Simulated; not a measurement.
Starting structure for Nb on a Zn site (surface) in a 2x2 cell of the 1x1 (10-10) surface of wurtzite ZnO (cut with top plane O + Zn).

Host crystal: wurtzite ZnO, with a band gap (PBE, scalar-relativistic without spin-orbit coupling).

```xyz
64
Lattice="6.5590 0.0000 0.0000 0.0000 10.5876 0.0000 0.0000 0.0000 28.5000" Properties=species:S:1:pos:R:3 pbc="T T T"
O      1.6397     1.9980     9.5337
O      1.6397     7.2918     9.5337
O      4.9192     1.9980     9.5337
O      4.9192     7.2918     9.5337
Zn     1.6397     5.4592     9.8703
Zn     1.6397    10.7530     9.8703
Zn     4.9192     5.4592     9.8703
Zn     4.9192    10.7530     9.8703
O      0.0000     4.6170    10.4747
O      0.0000     9.9108    10.4747
O      3.2795     4.6170    10.4747
O      3.2795     9.9108    10.4747
Zn     0.0000     2.6193    10.3425
Zn     0.0000     7.9131    10.3425
Zn     3.2795     2.6193    10.3425
Zn     3.2795     7.9131    10.3425
O      0.0000     1.9680    12.3364
O      0.0000     7.2618    12.3364
O      3.2795     1.9680    12.3364
O      3.2795     7.2618    12.3364
Zn     0.0000     5.2726    12.4339
Zn     0.0000    10.5664    12.4339
Zn     3.2795     5.2726    12.4339
Zn     3.2795    10.5664    12.4339
O      1.6397     4.6064    13.3227
O      1.6397     9.9002    13.3227
O      4.9192     4.6064    13.3227
O      4.9192     9.9002    13.3227
Zn     1.6397     2.5965    13.2567
Zn     1.6397     7.8903    13.2567
Zn     4.9192     2.5965    13.2567
Zn     4.9192     7.8903    13.2567
O      1.6397     1.9595    15.1773
O      1.6397     7.2533    15.1773
O      4.9192     1.9595    15.1773
O      4.9192     7.2533    15.1773
Zn     1.6397     5.2434    15.2433
Zn     1.6397    10.5372    15.2433
Zn     4.9192     5.2434    15.2433
Zn     4.9192    10.5372    15.2433
O      0.0000     4.6149    16.1636
O      0.0000     9.9087    16.1636
O      3.2795     4.6149    16.1636
O      3.2795     9.9087    16.1636
Zn     0.0000     2.6257    16.0661
Zn     0.0000     7.9195    16.0661
Zn     3.2795     2.6257    16.0661
Zn     3.2795     7.9195    16.0661
O      0.0000     1.9701    18.0253
O      0.0000     7.2639    18.0253
O      3.2795     1.9701    18.0253
O      3.2795     7.2639    18.0253
Zn     0.0000     5.2662    18.1575
Zn     0.0000    10.5600    18.1575
Zn     3.2795     5.2662    18.1575
Zn     3.2795    10.5600    18.1575
O      1.6397     4.6449    18.9663
O      1.6397     9.9387    18.9663
O      4.9192     4.6449    18.9663
O      4.9192     9.9387    18.9663
Nb     1.6397     2.8123    18.6297
Zn     1.6397     8.1061    18.6297
Zn     4.9192     2.8123    18.6297
Zn     4.9192     8.1061    18.6297
```

Computed with PBE (plane waves to 420 eV, PAW).

Model: 64-atom slab, 9.4 Å thick at the start (thin: gaps and levels are the slab's own), 3x2x1 mesh, Fermi-Dirac 0.01 eV, dipole correction, 12 atoms held, the rest relaxed; start symmetry kept, larger cells not searched; spin-polarised, no spin-orbit, no U. Held atoms (counted from 1): 1, 2, 3, 4, 5, 6, 7, 8, 13, 14, 15, 16.

Question: Which atoms move most when this structure relaxes, how far, and what energy is gained?

Answer: the energy falls by 1.24 eV. The run ends with a moment of 0.3 μB a cell, a value that depends on the mesh. Moves over a fifth of the largest (Å, atoms counted from 1):

```tsv
atom	Δx	Δy	Δz
O49	0.09	0.27	2.11
O51	-0.09	0.27	2.11
Zn63	0.00	0.17	1.09
Nb61	0.00	-0.38	0.56
O58	0.00	0.47	-0.21
Zn54	-0.08	0.37	-0.30
Zn56	0.08	0.37	-0.30
O57	0.00	-0.40	-0.24
```

Path of the relaxation:

```
step  E − E_final (eV)
----  ----------------
1                1.244
6                0.698
11               0.415
16               0.305
20               0.294
25               0.266
29               0.092
35               0.000
```
